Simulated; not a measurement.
# What strain tensor (xx, yy, zz, yz, xz, xy) = (+0.46, −0.84, −1.08, −0.89, +0.64, −0.14) % does to Ge2Sb2Te5

Take Ge₂Sb₂Te₅ in the Petrov stacking (layers Te–Ge–Te–Sb–Te–Sb–Te–Ge–Te; space group P-3m1, No. 164; a = 4.233 Å, c = 17.441 Å) as the base. The Kooi–De Hosson stacking, with Ge and Sb swapped, is a different structure with the same space group and can have a different gap. Axes: x lies along a and z along c of the hexagonal cell.

Now apply this change: strain tensor (xx, yy, zz, yz, xz, xy) = (+0.46, −0.84, −1.08, −0.89, +0.64, −0.14) %; the atoms relax in the strained cell.

The values are results of an electronic-structure code, PBE-D3(BJ), PAW, cutoff 420 eV, no spin-orbit coupling, not measurements. Γ-centred 13×13×3 mesh, Fermi–Dirac width 0.05 eV.

```tsv
quantity	base	changed	shift
volume per atom	30.07 Å³	29.63 Å³	-0.44 Å³
shortest interatomic distance	2.832 Å	2.823 Å	-0.009 Å
energy relative to the base (free energy F)	0 meV/atom	+2.4 meV/atom	+2.4 meV/atom
pressure (mean of the normal stresses, compression positive)	0.0 GPa	0.8 GPa	+0.8 GPa
band gap	zero	zero	–
stress (xx, yy, zz, yz, xz, xy; compression positive) (rough)	–	(0.7, 0.7, 0.9, 0.5, -0.5, -0.2) GPa	–
```

Final structure:

```xyz
9
Lattice="4.2522 -0.0059 0.0271 -2.1312 3.6379 -0.0460 0.1116 -0.1544 17.2531" Properties=species:S:1:pos:R:3 pbc="T T T"
Te     0.0000     0.0000     0.0000
Sb     2.1270     1.1992     1.9654
Sb     0.1057     2.2784    15.2688
Te    -0.0065     2.4196     3.6610
Te     2.2391     1.0580    13.5732
Ge     0.0281    -0.0441     5.8981
Ge     0.0835    -0.1103    11.3551
Te     2.1504     1.1666     7.3298
Te     0.0822     2.3110     9.9045
```

Without a gap, meshes like the base's 13×13×3 leave anisotropic stresses uncertain by several tenths of a GPa, and small strain energies with them. With Sb and Te present, leaving out spin-orbit coupling can change the band edges. Stability against distortions was not tested. All final runs are without spin polarisation. The D3 term's C6 switches between coordination references near this geometry, which can add small steps to energies. A zero or small gap of Ge2Sb2Te5 can be the functional's error rather than a property of the material.
